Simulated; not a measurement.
What W on a Se site, symmetric start does to PbSe

Consider a 16-atom supercell of PbSe in the rock salt structure (space group Fm-3m, No. 225; a = 6.178 Å) at its relaxed geometry.

Perturbation: a neutral W on a Se site, symmetric start, atoms relaxed at fixed cell.

Calculations: plane-wave PAW DFT at the r2SCAN level (unnamed code 500 eV), scalar-relativistic without spin-orbit coupling, earlier PAW set. Γ-centred 4×4×4 mesh, Fermi–Dirac width 0.01 eV.

```csv
quantity,base,changed,shift
pressure,0.0 GPa,-0.7 GPa,-0.7 GPa
energy gained by relaxation,–,0.02 eV,–
mean distance from the defect site to its nearest host atoms,3.09 Å,3.05 Å,-0.04 Å
```

The magnetic state is the one reached from the starting moments; the real material's order can differ, and small cells can't hold many antiferromagnetic ones. The cell is small, so the values are those of an ordered compound at a high defect concentration; dilute-limit values will differ. A case with no gap was solved on a k-mesh chosen for an insulator, which is coarse for it. The defect started on the symmetric site and kept its symmetry, so it may sit on a saddle. The defect cell is spin-polarised and ends with 4.5 μB, a fractional moment that hangs on the mesh and smearing.
